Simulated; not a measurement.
System: zinc-blende NaF (model structure). Method: PBE (PAW).

Settings: plane-wave cutoff 500 eV, 10×10×10 k mesh, gaussian smearing 0.02 eV, scalar-relativistic PAW data made under PBE.

Cell (relaxed at this level):

```cif
data_F4Na4
_chemical_formula_sum 'Na4 F4'
_space_group_name_H-M_alt 'F-43m'
_space_group_IT_number 216
_space_group_name_Hall 'F -4 2 3'
_cell_length_a 5.15483
_cell_length_b 5.15483
_cell_length_c 5.15483
_cell_angle_alpha 90.000
_cell_angle_beta 90.000
_cell_angle_gamma 90.000
loop_
_atom_site_label
_atom_site_type_symbol
_atom_site_symmetry_multiplicity
_atom_site_Wyckoff_symbol
_atom_site_fract_x
_atom_site_fract_y
_atom_site_fract_z
_atom_site_occupancy
Na1 Na 4 a 0.00000 0.00000 0.00000 1
F1 F 4 d 0.75000 0.75000 0.75000 1
```
(The calculation used a cell of 2 atoms; values per cell refer to that cell.)

Question: Estimate the band gap that the calculation returns.

Answer: 
- band gap: 5.45 eV (on the SCF k mesh)

Note: the relaxation could raise the start's symmetry but not lower it, so the cell can be a saddle point.

Computed values are for the static lattice.

A model structure was made by putting elements into a prototype or built by hand; it is no filed structure, need not be a known phase, and can be a saddle point held by its symmetry.
